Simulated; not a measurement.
## Response to strain in TiB2

Base system: TiB2 (space group P6/mmm, No. 191; a = 3.0174 Å, c = 3.1851 Å).

Strains are applied to the cell and any free atomic positions relax.

The values are results of PBEsol/PAW, no SOC, not measurements.

Candidates:
(a) isotropic strain −2.50 %
(b) isotropic strain −3.00 %
(c) isotropic strain +1.00 %

Notes on the quantities. energy relative to the base: free energy F.

Q: Order them by energy relative to the base, highest first.

A: (b) isotropic strain −3.00 % (+62 meV/atom), (a) isotropic strain −2.50 % (+42 meV/atom), (c) isotropic strain +1.00 % (+6.1 meV/atom)

A case with no gap was solved on a k-mesh chosen for an insulator, which is coarse for it. No phonon test of stability was made. All final runs are without spin polarisation.
